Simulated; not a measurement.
The parent structure is SnO$_{2}$ in the rutile structure (space group P4_2/mnm, No. 136; a = 4.828 Å, c = 3.238 Å). Axes: x, y, z lie along a, b, c of the conventional cell.

Structures relaxed with plane-wave PAW DFT at the PBE level (unnamed code 420 eV), without spin-orbit coupling.

Base:

Simulated powder pattern, Cu Kα1, λ = 1.54056 Å (kinematic, ideal powder, no thermal factors, no anomalous dispersion; the 8 strongest lines at most, above 2 %, up to 2θ = 90°):

```json
[
 {"2θ (°)": "26.08", "I/Imax (%)": "100", "hkl": "(110)"},
 {"2θ (°)": "33.29", "I/Imax (%)": "80", "hkl": "(101)"},
 {"2θ (°)": "37.22", "I/Imax (%)": "23", "hkl": "(200)"},
 {"2θ (°)": "50.78", "I/Imax (%)": "67", "hkl": "(211)"},
 {"2θ (°)": "53.65", "I/Imax (%)": "16", "hkl": "(220)"},
 {"2θ (°)": "60.61", "I/Imax (%)": "15", "hkl": "(310)"},
 {"2θ (°)": "63.55", "I/Imax (%)": "15", "hkl": "(112)"},
 {"2θ (°)": "64.62", "I/Imax (%)": "20", "hkl": "(301)"}
]
```

After one change:

Simulated powder pattern, Cu Kα1, λ = 1.54056 Å (kinematic, ideal powder, no thermal factors, no anomalous dispersion; the 8 strongest lines at most, above 2 %, up to 2θ = 90°):

```tsv
2θ (°)	I/Imax (%)
26.00	100
33.23	40
33.29	40
36.99	12
50.61	33
50.74	33
53.48	16
63.51	15
```

**Question.** What was done to the base?
A) uniaxial strain ε_xx = +2.40 %
B) uniaxial strain ε_xx = +0.60 %
C) uniaxial strain ε_xx = +1.20 %
D) uniaxial strain ε_xx = +1.80 %

**Answer.** B, uniaxial strain ε_xx = +0.60 %. Its volume per atom is 12.65 Å³ against 12.58 Å³, and its space group is Pnnm (No. 58).

Stability against distortions was not tested.
